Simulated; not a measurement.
Base system: FeAs2 (space group Pnnm, No. 58; a = 5.244 Å, b = 5.906 Å, c = 2.841 Å; non-magnetic).

Perturbation: a negative pressure, −1 GPa.

All numbers come from PBEsol, PAW, 420 eV (no SOC).

Base, band edges from the VBM (valence, conduction): R 0.00, 0.62; S -0.18, 1.46; T -0.43, 0.55; Y -0.26, 2.52; U -0.50, 0.87; X -0.23, 3.22; Z -0.37, 0.59; Γ -0.14, 1.69 eV.

Problem. Give the band edges at the high-symmetry points of the new zone, measured from its valence-band maximum.

Solution. 
```csv
point,valence edge (eV),conduction edge (eV)
Γ,-0.14,1.67
X,-0.23,3.20
S,-0.18,1.44
Y,-0.26,2.50
Z,-0.37,0.58
U,-0.49,0.86
R,0.00,0.60
T,-0.43,0.54
```

The gap is 0.24 eV, indirect, R → Γ–Z (57 % along).

Load acts through the strain it causes; cell and atoms are relaxed under it. No phonon test of stability was made. Seeded moments were not kept for the base. All final runs are without spin polarisation. The zero or small gap of FeAs2 can change with the level of theory.
